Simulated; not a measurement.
Band structure of a (100) slab of AlFe (cut from a parent of space group no. 221; 8 atoms in the cell).

```
CELL_PARAMETERS angstrom
      2.89331     0.00000     0.00000
      0.00000     2.89331     0.00000
      0.00000     0.00000    23.95930
ATOMIC_POSITIONS crystal
  Al 0.00000 0.00000 0.35155
  Al 0.00000 0.00000 0.47031
  Al 0.00000 0.00000 0.58907
  Al 0.00000 0.00000 0.70784
  Fe 0.50000 0.50000 0.29216
  Fe 0.50000 0.50000 0.41093
  Fe 0.50000 0.50000 0.52969
  Fe 0.50000 0.50000 0.64845
```
Moments meant for the start (each program seeds them in its own way; μB, in the order of the atoms Al Al Al Al Fe Fe Fe Fe): 0.0 0.0 0.0 0.0 4.0 4.0 4.0 4.0.

Computed with PBE, PAW files (plane waves).

Settings: kpoints.mp_grid.grid = 7 7 1; hamiltonian.xc = pbe; hamiltonian.pseudopotentials = {kind: paw} (the program's default PAW files); magnetization.spin_polarized = true; scf.occupations.method = methfessel_paxton; scf.occupations.width = 0.136 eV; kpoints.band_path.path = [[0.5, 0.5, 0.0], [0.0, 0.0, 0.0], [0.0, 0.5, 0.0], [0.5, 0.5, 0.0]]; kpoints.band_path.npoints = 16.

The starting cell comes from a database of computed structures (which also holds hypothetical and non-ambient phases and stackings), without a prior relaxation at this level. The slab is cut from that crystal, and its faces are unrelaxed. Its lattice was rescaled in the plane by a random factor within 2.5 % of one. The magnetic order is the one reached from the typed start; others were not searched systematically. The program warned that, by what it read of turns of the moments, another magnetic order lies lower. The two faces of this cut differ, and no dipole correction was used.

These are the values that this program gave, and no reference: magnetic slabs can end in a higher state.

Levels in eV from the Fermi level, bands 35 to 42 of the first spin channel:
| point | 35 | 36 | 37 | 38 | 39 | 40 | 41 | 42 |
|---|---|---|---|---|---|---|---|---|
| M | 0.45 | 0.45 | 0.64 | 0.66 | 0.70 | 1.26 | 1.60 | 1.60 |
| Γ | -0.34 | -0.06 | -0.05 | -0.03 | 0.22 | 0.47 | 0.47 | 1.14 |
| X | -0.95 | -0.50 | -0.27 | -0.24 | 0.25 | 0.30 | 0.58 | 0.64 |

Bands cross the Fermi level along this path, so the cell is metallic at this level.

The net moment of the cell came out as 1.46 μB.

Keys are those of the program.
